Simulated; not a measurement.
# zinc-blende BN: the defect Zn on the B site + 1 H

These are PBE, PAW (plane waves to 420 eV) values and carry that method's errors. Cell and caveats: 64-site cell; 2×2×2 shifted k-points; start: the B site; H antibonding at the dopant; energies good to tenths of an eV.

Neighbours after relaxation, in Å: of the Zn atom: H 1.55, N 1.75, N 1.75, N 1.83, N 2.08; of the H atom: N 1.04, Zn 1.55, B 1.78, B 1.78, N 1.85, N 2.04, N 2.04.

The name describes the start; the neighbours show where the atoms ended.

| charge | moment (μB) | largest move off a lattice site (Å) |
|---|---|---|
| 0 | not spin-polarised | 0.31 |

Not the lowest form: the same atoms on another site or from another start ended lower, by 0.29 eV at charge 0.
